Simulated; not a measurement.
Density of states of PbSe (Fm-3m) above the conduction band minimum, PBEsol with spin-orbit coupling, rigid bands run with an electronic-structure code; cell volume 56.8 Å³.

(energy from edge (eV), 10⁻³ states/eV/cell): (0.006, 44.5); (0.031, 52.1); (0.056, 62.1); (0.081, 72.2); (0.106, 83.2); (0.131, 94.4); (0.156, 106); (0.181, 119); (0.206, 131); (0.231, 145); (0.256, 159); (0.281, 174); (0.319, 197); (0.344, 214); (0.369, 232); (0.394, 250); (0.419, 270); (0.444, 291); (0.469, 314); (0.494, 338); (0.519, 366); (0.544, 397); (0.569, 433); (0.594, 486)

Task: What effective density of states at 300 K does this give (∫ g(E) exp(−E/k_BT) dE, both spins, divided by the cell's size)?

Result: 2.4e19 cm⁻³, a density-of-states mass of 0.96 mₑ, valleys and band degeneracy included.

Geometry: cell and atoms relaxed with PBEsol.
